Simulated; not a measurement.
Several settings converged on Ba (Im-3m, 1 atom in the cell)

```xyz
1
Lattice="-2.4975 2.4975 2.4975 2.4975 -2.4975 2.4975 2.4975 2.4975 -2.4975" Properties=species:S:1:pos:R:3 pbc="T T T"
Ba     0.0000     0.0000     0.0000
```

Base method: PBE (plane waves, PAW).

Base settings: basis.ecutwfc = 420 eV; kpoints.mp_grid.grid = 9 9 9; hamiltonian.xc = pbe; hamiltonian.pseudopotentials = {kind: paw} (the program's default PAW files); scf.occupations.method = gaussian; scf.occupations.width = 0.1 eV.

The count of work is k-points × plane waves × bands × iterations; it is no time. 

**The cutoff for other potential files**

Level: DFT, PBE, plane waves, harder PAW files (source: dft).

In this ladder: hamiltonian.pseudopotentials = {kind: paw, source: dft}.

The second cell is the first with its lattice scaled by 0.98.

The mesh stays at the base's, so the ladder's end is converged at best in this setting alone.

Only quantities that move along the ladder and can be compared are tabulated.

| basis.ecutwfc | free energy less the last step's (meV/atom) | energy of the compressed cell less the first (meV/atom) | pressure without the Pulay estimate (GPa) | count of work / last |
|---|---|---|---|---|
| 135 eV | 269.80 | 13.23 | -3.74 | 0.11 |
| 165 eV | 36.33 | 10.60 | -0.56 | 0.15 |
| 210 eV | 1.54 | 10.19 | 0.13 | 0.20 |
| 255 eV | 0.40 | 10.09 | 0.15 | 0.29 |
| 300 eV | 0.21 | 10.07 | 0.15 | 0.33 |
| 360 eV | 0.17 | 10.07 | 0.15 | 0.46 |
| 450 eV | 0.06 | 10.08 | 0.15 | 0.67 |
| 600 eV | 0.00 | 10.08 | 0.16 | 1.0 |

Coarsest basis.ecutwfc that holds the energy of the compressed cell less the first within 2 meV/atom of the last step, with all finer ones: 165 eV, at 0.15 of the last step's count of work; the step before is off by 3.2 meV/atom.

Coarsest basis.ecutwfc that holds the pressure without the Pulay estimate within 0.2 GPa of the last step, with all finer ones: 210 eV, at 0.20 of the last step's count of work; the step before is off by 0.71 GPa.

Coarsest basis.ecutwfc that holds the free energy within 2 meV/atom of the last step, with all finer ones: 210 eV, at 0.20 of the last step's count of work; the step before is off by 36 meV/atom.

The energy difference between the two cells stays within 1 meV/atom of the last step's from 165 eV on, the total only from 255 eV on: much of the error is common to both cells and cancels.

At the lowest cutoff the pressure without the Pulay estimate lies 3.9 GPa under the last step's, the usual sign of Pulay stress in an incomplete plane-wave basis.

**The cutoff for other potential files**

Level: DFT, PBE, plane waves, norm-conserving files (source: dft).

In this ladder: hamiltonian.pseudopotentials = {kind: nc, source: dft}.

The second cell is the first with its lattice scaled by 0.98.

The mesh stays at the base's, so the ladder's end is converged at best in this setting alone.

Only quantities that move along the ladder and can be compared are tabulated.

```csv
basis.ecutwfc,free energy less the last step's (meV/atom),energy of the compressed cell less the first (meV/atom),pressure without the Pulay estimate (GPa),count of work / last
345 eV,368.96,10.71,-4.39,0.11
425 eV,59.01,10.66,-0.91,0.15
540 eV,2.62,10.18,0.10,0.20
655 eV,0.74,10.09,0.15,0.27
770 eV,0.50,10.08,0.15,0.35
925 eV,0.43,10.08,0.15,0.47
1155 eV,0.27,10.08,0.16,0.64
1540 eV,0.00,10.07,0.15,1.0
```

Coarsest basis.ecutwfc that holds the free energy within 5 meV/atom of the last step, with all finer ones: 540 eV, at 0.20 of the last step's count of work; the step before is off by 59 meV/atom.

Coarsest basis.ecutwfc that holds the energy of the compressed cell less the first within 0.2 meV/atom of the last step, with all finer ones: 540 eV, at 0.20 of the last step's count of work; the step before is off by 0.58 meV/atom.

Coarsest basis.ecutwfc that holds the pressure without the Pulay estimate within 0.2 GPa of the last step, with all finer ones: 540 eV, at 0.20 of the last step's count of work; the step before is off by 1.1 GPa.

The energy difference between the two cells stays within 1 meV/atom of the last step's from 345 eV on, the total only from 655 eV on: much of the error is common to both cells and cancels.

At the lowest cutoff the pressure without the Pulay estimate lies 4.5 GPa under the last step's, the usual sign of Pulay stress in an incomplete plane-wave basis.

**The relaxed cell against the cutoff**

In this ladder: relax = cell and atoms.

The mesh stays at the base's, so the ladder's end is converged at best in this setting alone.

Only quantities that move along the ladder and can be compared are tabulated.

```csv
basis.ecutwfc,relaxed volume (Å³/atom),relaxation steps
210 eV,63.617,8
250 eV,63.320,6
295 eV,63.169,4
355 eV,63.365,4
420 eV,63.389,4
505 eV,63.389,4
630 eV,63.389,4
840 eV,63.389,4
```

Coarsest basis.ecutwfc that holds the relaxed volume within 0.063 Å³/atom of the last step, with all finer ones: 355 eV; the step before is off by 0.22 Å³/atom.

At the lowest cutoff the cell relaxes to a volume 0.4 % larger than at the highest. The program relaxes on a stress corrected for the finite basis.

On the base run: the starting cell has typed, rounded lattice constants, without a prior relaxation at this level. Its lattice was rescaled by up to half a per cent.

Keys are those of the program.
